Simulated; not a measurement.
**Response to strain in TiN**

Consider TiN in the rock salt structure (space group Fm-3m, No. 225).

```
TiN
1.0
    0.00000     2.10198     2.10198
    2.10198     0.00000     2.10198
    2.10198     2.10198     0.00000
N Ti
1 1
Direct
  0.00000   0.00000   0.00000
  0.50000   0.50000   0.50000
```

Cartesian axes are those of the cell as printed.

Strains are applied to the cell and any free atomic positions relax; under biaxial strain the out-of-plane vector relaxes too.

The values are results of PBEsol (PAW; 420 eV plane waves; scalar-relativistic without spin-orbit coupling), not measurements.

Notes on the quantities. energy relative to the base: free energy F; pressure: mean of the normal stresses, compression positive.

| case | space group | volume per atom | energy relative to the base | pressure |
|---|---|---|---|---|
| base | Fm-3m (No. 225) | 9.29 Å³ | 0 meV/atom | 0.0 GPa |
| biaxial strain −2.42 %, plane normal [001], relaxed out of plane | I4/mmm (No. 139) | 8.93 Å³ | +27 meV/atom | 13.6 GPa |
| biaxial strain −1.02 %, plane normal [001], relaxed out of plane | I4/mmm (No. 139) | 9.14 Å³ | +4.5 meV/atom | 5.2 GPa |
| biaxial strain +2.46 %, plane normal [110], relaxed out of plane | Immm (No. 71) | 9.61 Å³ | +21 meV/atom | -9.3 GPa |
| biaxial strain −0.29 %, plane normal [111], relaxed out of plane | R-3m (No. 166) | 9.25 Å³ | +0.3 meV/atom | 1.2 GPa |
| uniaxial strain ε_xx = +3.85 % | I4/mmm (No. 139) | 9.64 Å³ | +24 meV/atom | -9.6 GPa |
| uniaxial strain ε_yy = +0.73 % | I4/mmm (No. 139) | 9.36 Å³ | ? | ? |
| uniaxial strain ε_yy = +3.85 % | I4/mmm (No. 139) | 9.64 Å³ | +24 meV/atom | -9.6 GPa |
| uniaxial strain ε_yy = +4.99 % | I4/mmm (No. 139) | 9.75 Å³ | +38 meV/atom | -11.8 GPa |
| tensor shear ε_yz = −1.40 % | Immm (No. 71) | 9.29 Å³ | +4.0 meV/atom | 0.1 GPa |

**Question.** Some entries are withheld; estimate them.

**Answer.** 
- uniaxial strain ε_yy = +0.73 %, energy relative to the base: +0.9 meV/atom
- uniaxial strain ε_yy = +0.73 %, pressure: -2.1 GPa

A biaxial case was relaxed in a doubled cell and then solved in the primitive one. Without a gap, meshes like the base's 19×19×19 leave anisotropic stresses uncertain by several tenths of a GPa, and small strain energies with them. No phonon test of stability was made. All final runs are without spin polarisation. An odd electron count without spin: TiN.
